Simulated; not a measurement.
One structure in several materials: (10-10) film, 2 layers, bare

Method: PBE (plane waves to 420 eV, PAW).

Model cells with vacuum, each cut from its own PBE crystal and relaxed in the symmetry of the start; in-plane lattice held, smallest surface cell. Spin was allowed only where a name says so.

Spin-orbit coupling is left out.

The BN film didn't keep its wurtzite bonding: on relaxing it came apart into two flat BN sheets, and its gap is that of the sheets. The other three films stayed bonded across their two layers.

| material | gap (eV) |
|---|---|
| GaN (wurtzite) | [?] |
| SiC (wurtzite, 2H) | [?] |
| BN (wurtzite, the less common polytype) | 4.49 |
| AlN (wurtzite) | 2.54 |

### Question
Some entries are withheld; supply them.

### Answer

- GaN (wurtzite), gap (eV): 1.80
- SiC (wurtzite, 2H), gap (eV): 1.26
